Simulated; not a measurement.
Defect migration in 4H silicon carbide: interstitial N, charge state -1. The step: N moves alone to another site; the atom moves 1.40 Å along (0.00, 0.45, 0.00) of the unit cell; the moving atom starts with neighbours C at 1.45; Si at 1.66, Si at 1.82 Å and ends with C at 1.45; Si at 1.66, Si at 1.82 Å. DFT values are from the program (plane-wave PAW, 420 eV unless said) in a cell of 72 host sites, spin-restricted, static, with no finite-size correction. The charge state is imposed; whether it is stable for some Fermi level was not computed. Sites that were not tried may lie lower. The order of the sites in energy changes with the mesh. For the PBE band: the program found a first-order saddle point.

```csv
Level,Forward barrier (eV),Cost of the band or of the saddle's single point
"CHGNet universal potential (has no charge state), its own band",0.18,-
"PBE, the Γ point alone, band relaxed",0.60,about 15 core-minutes (a rough figure)
"PBE, a 2×2×2 k-point mesh shifted by half a step along c, same geometries",0.42,roughly 60 core-seconds
"r2SCAN at 500 eV, the Γ point alone, same geometries",0.64,about 40 core-seconds (a rough figure)
```

The program is a code for electronic structure.
